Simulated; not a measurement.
Results of dielectric-dependent PBEsol hybrid (plane waves, PAW) for WS₂ (R3m, No. 160, 3 atoms in the cell; start mp-9813; a measured phase of this formula has another space group).

Run with plane-wave cutoff 460 eV, 10×10×10 k mesh, Fermi–Dirac smearing 0.01 eV, no spin polarisation, scalar-relativistic PAW data made under PBE.

Cell (relaxed with PBEsol):

```yaml
crystal:
  lattice:
    - [1.57371, 0.90858, 6.37680]
    - [-1.57371, 0.90858, 6.37680]
    - [0.00000, -1.81716, 6.37680]
  atoms:
    - { symbol: W, position: [0.00067, 0.00067, 0.00067] }
    - { symbol: S, position: [0.41592, 0.41592, 0.41592] }
    - { symbol: S, position: [0.25211, 0.25211, 0.25211] }
```

Task: Predict the band gap and Γ–Γ gap.

Result: 
* **band gap**: 1.59 eV
* **Γ–Γ gap**: 4.10 eV

Note: cell and atoms aren't relaxed at this level (largest force component 0.14 eV/Å, pressure -1.0 GPa); the cell has widely spaced layers and the level no dispersion term, so their spacing and the moduli can rest on weak binding.

Spin–orbit coupling is not included.

Computed values are for the static lattice.

It cost very roughly 6 core-minutes of CPU time.

A start named mp-… is a Materials Project structure, which need not be a measured phase.

The program is a code for electronic structure.
